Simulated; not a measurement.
**Lattice constant a of AlN (model structure, started from the tenorite type and relaxed to rock salt, Fm-3m, No. 225; a is that of the conventional cubic cell with 8 atoms; like a known high-pressure phase) at several levels of theory**

No measured value is used here.

```
level (code)         value (Å)
-------------------  ---------
PBE             4.071
PBEsol          4.045
PBE-D3(BJ)      4.035
```

The program's density-functional and Hartree–Fock values are scalar-relativistic unless marked +SOC, with PAW data made under PBE.

A model structure was made by putting elements into a prototype or built by hand; it is no filed structure, need not be a known phase, and can be a saddle point held by its symmetry.

The program is an electronic-structure code.
